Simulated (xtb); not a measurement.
xtb 6.7.1, GFN1-xTB: Al2(mu-NH2)2(F)4 ([NH2][Al]([F])[F].[NH2][Al]([F])[F]), 12 atoms. The geometry is a generated start, not checked to be a minimum at this level.

```json
{
 "run_flags": "--grad",
 "method": "GFN1-xTB",
 "--acc": "1 (default)",
 "--etemp (K)": "300 (default)",
 "basis_functions": "52",
 "valence_electrons": "48"
}
```

```xyz
12

Al     1.3383    -0.0480    -0.0536
Al    -1.3410     0.0438    -0.0401
N      0.0465     1.4004    -0.0016
H      0.0726     2.0491    -0.7865
H      0.0622     1.9692     0.8436
F      2.1924    -0.0573     1.3516
F      2.0188    -0.0879    -1.5489
N     -0.0490    -1.4007     0.0527
H     -0.0640    -2.1244    -0.6641
H     -0.0700    -1.8856     0.9510
F     -2.1301     0.0735     1.4050
F     -2.0768     0.0679    -1.5092
```

One run each on 1 thread. Values of broydamp tried: 0.02, 0.05, 0.1, 0.2, 0.4 (default), 0.6, 0.8, 1.

Task: How does the count of SCC iterations change with broydamp, and where is it least?

Result: Fewest SCC iterations: 0.4 (default) with 8. The count rises to 16 at 0.02. All converge to one solution.

```
broydamp       SCC iterations            end
-------------  --------------  -------------
0.02                       16  same solution
0.05                       15  same solution
0.1                        13  same solution
0.2                        11  same solution
0.4 (default)               8  same solution
0.6                        10  same solution
0.8                        11  same solution
1                          12  same solution
```
